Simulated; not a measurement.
**Response to strain in GaS**

Start from GaS in the beta-GaS type structure (space group P6_3/mmc, No. 194; a = 3.5906 Å, c = 15.4487 Å; layered, stacked along the Cartesian z axis). Axes: x lies along a and z along c of the hexagonal cell.

Strains are applied to the cell and any free atomic positions relax; under biaxial strain the out-of-plane vector relaxes too.

Calculations: PBE-D3(BJ) (PAW, scalar-relativistic without spin-orbit coupling).

Notes on the quantities. pressure: mean of the normal stresses, compression positive.

```json
[
 {"change": "base", "pressure": "0.00 GPa", "volume per atom": "21.56 Å³", "smallest direct gap": "1.65 eV", "band gap": "1.56 eV"},
 {"change": "biaxial strain −1.46 %, plane normal [001], relaxed out of plane", "pressure": "1.39 GPa", "volume per atom": "21.08 Å³", "smallest direct gap": "2.00 eV", "band gap": "1.67 eV"},
 {"change": "biaxial strain −1.14 %, plane normal [001], relaxed out of plane", "pressure": "1.07 GPa", "volume per atom": "21.19 Å³", "smallest direct gap": "1.92 eV", "band gap": "1.64 eV"},
 {"change": "isotropic strain −1.36 %", "pressure": "1.80 GPa", "volume per atom": "20.69 Å³", "smallest direct gap": "1.86 eV", "band gap": "1.50 eV"},
 {"change": "isotropic strain +0.74 %", "pressure": "-0.84 GPa", "volume per atom": "22.04 Å³", "smallest direct gap": "–", "band gap": "1.54 eV"},
 {"change": "tensor shear ε_xz = −3.15 %", "pressure": "[?]", "volume per atom": "21.54 Å³", "smallest direct gap": "[?]", "band gap": "[?]"}
]
```

Some entries are withheld; estimate them.


- tensor shear ε_xz = −3.15 %, pressure: 0.12 GPa
- tensor shear ε_xz = −3.15 %, smallest direct gap: 1.62 eV
- tensor shear ε_xz = −3.15 %, band gap: 1.52 eV

Stability against distortions was not tested.
